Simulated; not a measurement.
Predicting one run from its neighbours: the energy of slabs against their depth, a (111) slab of ZrO2 (cut from a parent of space group no. 225; 9 atoms in the cell)

```
CELL_PARAMETERS angstrom
      3.61717     0.00000     0.00000
      1.80859     3.13256     0.00000
      0.00000     0.00000    21.38348
ATOMIC_POSITIONS crystal
  O  0.33333 0.33333 0.32736
  O  0.00000 0.00000 0.39641
  O  0.66667 0.66667 0.46547
  O  0.33333 0.33333 0.53453
  O  0.00000 0.00000 0.60359
  O  0.66667 0.66667 0.67264
  Zr 0.66667 0.66667 0.36188
  Zr 0.00000 0.00000 0.50000
  Zr 0.33333 0.33333 0.63811
```
(The smallest cell of the table.)

Method: PBE (plane waves, PAW).

Base settings: basis.ecutwfc = 420 eV; kpoints.mp_grid.grid = 7 7 1; hamiltonian.xc = pbe; hamiltonian.pseudopotentials = {kind: paw} (the program's default PAW files); scf.occupations.method = fermi_dirac; scf.occupations.width = 0.01 eV.

The starting cell has typed, rounded lattice constants, without a prior relaxation at this level. The slab is cut from that crystal, and its faces are unrelaxed. Its lattice was rescaled by up to half a per cent. Spin polarisation is off, though cut faces can carry moments; a gap of a slab can lie between surface states.

Deep slabs follow E = 2Aγ + N·e, so a straight line through E against N gives the surface energy without a separate bulk run; a round N·e is taken off to keep the numbers short. The area A is 11.331 Å².

```
atoms N  E − N·(-1774.565 eV) (eV)
-------  -------------------------
9                           0.8758
12                               ?
15                          0.6254
18                          0.5003
21                          0.3747
24                          0.2498
30                         -0.0007
```

Task: Fit the line to the 6 rows given and predict the withheld one.

Result: Means: x̄ = 19.500, ȳ = 0.43755. Σ(x − x̄)(y − ȳ) = -11.08 and Σ(x − x̄)² = 265.5, so b = -0.04174 and a = ȳ − b·x̄ = 1.2515; γ = a/2A = 0.885 J/m² (unrelaxed) and e = -1774.6067 eV per atom. The largest residual of the fitted rows is 0.00026. At x = 12 the line gives 0.7506 eV. The run gave 0.7505 eV, a miss of 0.0001 eV. The table is a window of a longer ladder. The rows were chosen because the form fits them, the withheld one included, so this shows the method and is no test of the form.

Left out of this page: 2 runs of the series outside the window shown, repeating another row's setting, or not comparable.

Keys are those of the program.
